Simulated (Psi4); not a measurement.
Psi4 1.11, unrestricted WB97X/def2-svp: Si(Me)3(NMe2) cation (CN(C)[Si](C)(C)C), charge +1, multiplicity 2, 22 atoms. The geometry is a generated start, not checked to be a minimum at this level.

```json
{
  "task": "energy",
  "method": "wb97x",
  "basis": "def2-svp",
  "memory": "3 GB",
  "maxiter": "100",
  "keys_of_the_molecule_block": "symmetry c1",
  "scf_type": "df (default)",
  "diis_max_vecs": "10 (default)",
  "e_convergence": "1e-06 (default)",
  "d_convergence": "1e-06 (default)",
  "dft_radial_points": "75 (default)",
  "dft_spherical_points": "302 (default)",
  "basis_functions": "177",
  "grid_points": "463268"
}
```

```xyz
22

C      1.6919    -1.0006     1.0346
N      1.1041    -0.0207     0.1526
C      1.9876     0.3007    -0.9416
Si    -0.6140     0.1524     0.0076
C     -1.4820    -1.2129    -1.0215
C     -1.3487     0.1250     1.7646
C     -0.9561     1.8338    -0.8213
H      1.0465    -1.1622     1.8919
H      1.8536    -1.9592     0.5280
H      2.6590    -0.6377     1.3895
H      2.1762    -0.5675    -1.5839
H      1.5567     1.0921    -1.5461
H      2.9467     0.6446    -0.5484
H     -1.3253    -2.1966    -0.5867
H     -2.5535    -1.0502    -1.0795
H     -1.1044    -1.2452    -2.0400
H     -0.8067     0.7769     2.4404
H     -1.3431    -0.8740     2.1890
H     -2.3815     0.4571     1.7438
H     -2.0012     2.1012    -0.7119
H     -0.7397     1.8131    -1.8847
H     -0.3662     2.6298    -0.3765
```

Charge 1 and multiplicity 2 are set for this test and not shown to be the ground state.

With the defaults (damping_percentage = 0, diis = true, scf_initial_accelerator = adiis, soscf = false, guess = auto, which took SAD, level_shift = 0, level_shift_cutoff = 0.01) it converges in 10 SCF iterations. One run each on 2 threads, with these changes:
- level_shift = 0.5, level_shift_cutoff = 0.001
- damping_percentage = 20
- soscf = true
- damping_percentage = 60, diis = false, scf_initial_accelerator = none
- guess = huckel
- scf_initial_accelerator = ediis
- guess = sadno
- level_shift = 0.1, level_shift_cutoff = 0.001
- damping_percentage = 60

**Question.** Name the settings that don't reach the solution of the defaults.

**Answer.** No convergence: damping_percentage = 60; damping_percentage = 60, diis = false, scf_initial_accelerator = none (the run ends without SCF convergence in 100 iterations). The rest reach the solution of the defaults.

```
setting                                                                SCF iterations  JK calls             end
---------------------------------------------------------------------  --------------  --------  --------------
soscf = true                                                                        6        22   same solution
level_shift = 0.1, level_shift_cutoff = 0.001                                       9        10   same solution
the defaults                                                                       10        11   same solution
scf_initial_accelerator = ediis                                                    10        11   same solution
level_shift = 0.5, level_shift_cutoff = 0.001                                      10        11   same solution
guess = sadno                                                                      11        11   same solution
guess = huckel                                                                     11        32   same solution
damping_percentage = 20                                                            19        20   same solution
damping_percentage = 60                                                           100       101  no convergence
damping_percentage = 60, diis = false, scf_initial_accelerator = none             100       101  no convergence
```

An SOSCF iteration holds several JK calls; a Hückel guess adds calls on atoms.
